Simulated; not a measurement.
Subject: the surface energy of the Mg(0001) slab, the mean of its two faces. Reaction: 3 Mg (hcp) → cell A.

A: a slab of Mg (hcp, P6₃/mmc) cut along (0001), 3 atoms, hexagonal cell of 3.19 Å (8.8 Å²), symmetry P-6m2 within 0.02 Å, 5.3 Å thick under 16 Å of vacuum, in-plane vectors held at the crystal's; planes from bottom to top: Mg × 3; all atoms within 0.5 Å of the crystal's sites, in a cell too small to show a reconstruction; spin state with PBE: run without spin.

Method: PAW, neutral cells at 0 K with nuclei at rest, on structures from PBE. The program runs with its PAW set soft_1. Other levels take these structures. The lattices are those relaxed with PBE, so at other levels the solids can be strained, which adds to the spread. PBE was run with a D3(BJ) dispersion term and r2SCAN with D4, and both terms are taken off here; LDA, PBEsol and RPBE were run without one. The slab is only three planes thick, so its surface energy can differ from that of a thick crystal.

Measured surface energy, not of this face alone: 0.79 J/m² (polycrystalline surface; as tabulated in arXiv:1107.0544). It is no value for one ideal face, so it sets the scale and ranks no level.

What do the levels (PBE, LDA, PBEsol, RPBE, r2SCAN) give beside the measured value?


```csv
Level,computed (J/m²),computed less measured
PBE,0.54,-0.25
LDA,0.64,-0.15
PBEsol,0.62,-0.17
RPBE,0.48,-0.31
r2SCAN,0.61,-0.18
```

The levels shown span 0.16 J/m², from RPBE (0.48) to LDA (0.64).
